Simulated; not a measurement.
Start of a relaxation of (AlAs)4/(InAs)5 zinc blende (111) superlattice on AlAs:

```yaml
crystal:
  lattice:
    - [4.05084, 0.00000, 0.00000]
    - [-2.02542, 3.50813, 0.00000]
    - [0.00000, 0.00000, 32.02053]
  atoms:
    - { symbol: Al, position: [0.00000, 0.00000, 0.00000] }
    - { symbol: As, position: [0.00000, 0.00000, 0.07746] }
    - { symbol: Al, position: [0.33333, 0.66667, 0.10328] }
    - { symbol: As, position: [0.33333, 0.66667, 0.18074] }
    - { symbol: Al, position: [0.66667, 0.33333, 0.20656] }
    - { symbol: As, position: [0.66667, 0.33333, 0.28402] }
    - { symbol: Al, position: [0.00000, 0.00000, 0.30984] }
    - { symbol: As, position: [0.00000, 0.00000, 0.38730] }
    - { symbol: In, position: [0.33333, 0.66667, 0.41665] }
    - { symbol: As, position: [0.33333, 0.66667, 0.50468] }
    - { symbol: In, position: [0.66667, 0.33333, 0.53402] }
    - { symbol: As, position: [0.66667, 0.33333, 0.62205] }
    - { symbol: In, position: [0.00000, 0.00000, 0.65140] }
    - { symbol: As, position: [0.00000, 0.00000, 0.73943] }
    - { symbol: In, position: [0.33333, 0.66667, 0.76877] }
    - { symbol: As, position: [0.33333, 0.66667, 0.85680] }
    - { symbol: In, position: [0.66667, 0.33333, 0.88615] }
    - { symbol: As, position: [0.66667, 0.33333, 0.97418] }
```

All values below come from PBE (plane waves to 420 eV, PAW). Spin–orbit coupling is left out. Its k-point mesh 9×9×1, Fermi–Dirac width 0.01 eV.

Held fixed: cell quantities a, b, angles; free forces relaxed under 0.02 eV/Å.

### Question
What does it relax into, and how much energy is released?

### Answer
The energy falls by 0.522 eV, and the end has space group P3m1, which the start had and the run cannot lower.

```yaml
crystal:
  lattice:
    - [4.05084, 0.00000, 0.00000]
    - [-2.02542, 3.50813, 0.00000]
    - [0.00000, 0.00000, 31.91192]
  atoms:
    - { symbol: Al, position: [0.00000, 0.00000, 0.99819] }
    - { symbol: As, position: [0.00000, 0.00000, 0.07600] }
    - { symbol: Al, position: [0.33333, 0.66667, 0.10196] }
    - { symbol: As, position: [0.33333, 0.66667, 0.17967] }
    - { symbol: Al, position: [0.66667, 0.33333, 0.20562] }
    - { symbol: As, position: [0.66667, 0.33333, 0.28339] }
    - { symbol: Al, position: [0.00000, 0.00000, 0.30922] }
    - { symbol: As, position: [0.00000, 0.00000, 0.38643] }
    - { symbol: In, position: [0.33333, 0.66667, 0.42050] }
    - { symbol: As, position: [0.33333, 0.66667, 0.50339] }
    - { symbol: In, position: [0.66667, 0.33333, 0.53755] }
    - { symbol: As, position: [0.66667, 0.33333, 0.62051] }
    - { symbol: In, position: [0.00000, 0.00000, 0.65478] }
    - { symbol: As, position: [0.00000, 0.00000, 0.73772] }
    - { symbol: In, position: [0.33333, 0.66667, 0.77196] }
    - { symbol: As, position: [0.33333, 0.66667, 0.85485] }
    - { symbol: In, position: [0.66667, 0.33333, 0.88905] }
    - { symbol: As, position: [0.66667, 0.33333, 0.97253] }
```
